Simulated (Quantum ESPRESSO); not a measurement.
Quantum ESPRESSO run on RuAl (P1, 2 atoms in the cell): self-consistent single point.

Level of theory: PBE, SSSP 1.1.2 efficiency (PBE) pseudopotentials (plane waves; Quantum ESPRESSO 7.5).

The change in words: atoms moved at random. Reference geometry:
```
CELL_PARAMETERS angstrom
      2.99150     0.00000     0.00000
      0.00000     2.99150     0.00000
      0.00000     0.00000     2.99150
ATOMIC_POSITIONS crystal
  Al 0.50000 0.50000 0.50000
  Ru 0.00000 0.00000 0.00000
```

Reference input (self-consistent single point, DFT, PBE, plane waves, SSSP 1.1.2 efficiency (PBE) pseudopotentials): ecutwfc = 60 Ry; ecutrho = 480 Ry; occupations = smearing; smearing = gauss; degauss = 0.019992 Ry; potentials = {Al: Al.pbe-n-kjpaw_psl.1.0.0.UPF, Ru: Ru_ONCV_PBE-1.0.oncvpsp.upf}; K_POINTS = automatic 9 9 9 0 0 0; conv_thr = 1e-10 Ry. This run's input differs from it in these lines:

```diff
@@ -25,4 +25,4 @@
 ATOMIC_POSITIONS crystal
-Al    0.5000000000    0.5000000000    0.5000000000
-Ru    0.0000000000    0.0000000000    0.0000000000
+Al    0.4878360000    0.5109940000    0.4998930000
+Ru    0.0121640000   -0.0109940000    0.0001070000
 K_POINTS automatic
```

Log, with long lists cut:

```
     Self-consistent Calculation

     iteration #  1     ecut=    60.00 Ry     beta= 0.70

     Threshold (ethr) on eigenvalues was too large:
     Diagonalizing with lowered threshold

     total energy              =    -228.12193003 Ry
     estimated scf accuracy    <       0.05620899 Ry

     iteration #  2     ecut=    60.00 Ry     beta= 0.70

     total energy              =    -228.12419843 Ry
     estimated scf accuracy    <       0.07678640 Ry

     iteration #  3     ecut=    60.00 Ry     beta= 0.70

     total energy              =    -228.14053006 Ry
     estimated scf accuracy    <       0.00191655 Ry

   [... 4 blocks of this kind left out ...]

     iteration #  8     ecut=    60.00 Ry     beta= 0.70

     total energy              =    -228.14085198 Ry
     estimated scf accuracy    <          1.3E-09 Ry

     iteration #  9     ecut=    60.00 Ry     beta= 0.70
     End of self-consistent calculation

     Number of k-points >= 100: set verbosity='high' to print the bands.

     the Fermi energy is    16.2426 ev

!    total energy              =    -228.14085198 Ry
     estimated scf accuracy    <          5.6E-12 Ry
     smearing contrib. (-TS)   =      -0.00465487 Ry
     internal energy E=F+TS    =    -228.13619711 Ry

     convergence has been achieved in   9 iterations

     Forces acting on atoms (cartesian axes, Ry/au):

     atom    1 type  1   force =     0.02221889   -0.02014391    0.00019883
     atom    2 type  2   force =    -0.02221889    0.02014391   -0.00019883

     Total force =     0.042415     Total SCF correction =     0.000005

          total   stress  (Ry/bohr**3)                   (kbar)     P=       32.05
   0.00020619  -0.00005068   0.00000050           30.33       -7.46        0.07
  -0.00005068   0.00021155  -0.00000045           -7.46       31.12       -0.07
   0.00000050  -0.00000045   0.00023588            0.07       -0.07       34.70

   JOB DONE.
```

The run converged in 9 iterations. Against the reference run the free energy goes up by 18.8 meV/atom, the pressure goes from 2.47 to 3.21 GPa and the largest force goes from 0.000 to 0.771 eV/Å.

The starting cell has typed, rounded lattice constants, without a prior relaxation at this level. Its lattice was rescaled by a random factor within 2.5 % of one. For this run, on top of that: atoms moved at random. Spin polarisation is off. With a pressure of about 3 GPa the cell is away from its equilibrium volume at this level.

Cost on one core of a shared machine: roughly 1 min.
